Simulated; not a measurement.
# Worked sum: energy of the reaction between neutral defects in AlN (wurtzite, P6₃mc)

Consider the energy of the reaction between neutral defects in AlN (wurtzite, P6₃mc). Reaction: cell B + Al (fcc) → cell A. Negative: the products are lower in energy.

A: a supercell of 72 sites of AlN (wurtzite, P6₃mc) with Zr off the lattice sites (6 N at 2.31–2.56 Å and 6 Al at 2.49–2.62 Å); spin state with PBE: run without spin.

B: a supercell of 72 sites of AlN (wurtzite, P6₃mc) with Zr on an Al site (4 N at 2.05–2.21 Å); partly filled levels (a metallic host or states in the gap) with PBE; an odd number of electrons; spin state with PBE: net moment 1.0 μB a cell.

Setting: static, neutral cells (PAW) whose structures rest at the PBE level. The program runs with its default PAW set. Other levels take these structures. The lattices are those relaxed with PBE, so at other levels the solids can be strained. Larger cells are relaxed from a start prepared with the learned potential CHGNet, on a coarser mesh till forces fall under 0.03 eV/Å, which some starts already meet. A dispersion term (D3(BJ), or D4 for r2SCAN) was computed beside these levels and is taken off wherever the name lacks it. No search over spin orders was made beyond those shown. Cell A has symmetry P3m1 within 0.02 Å and got no random move, so less symmetric positions, which may lie lower, weren't tried.

Total energies of the cells in eV, at zero smearing width. They compare only within one column; the weights balance every element.

| cell | atoms | weight | r2SCAN |
|---|---|---|---|
| A: AlN:Zr_i | 73 | +1 | -37609.10424 |
| B: AlN:Zr_Al | 72 | −1 | -37077.14501 |
| Al (fcc) | 1 | −1 | -540.40590 |

r2SCAN: (-37609.10424) − (-37077.14501) − (-540.40590) = 8.447 eV.

What follows from the r2SCAN value: Per mole of the reaction as written, 8.447 eV × 96.485 = 815.0 kJ.
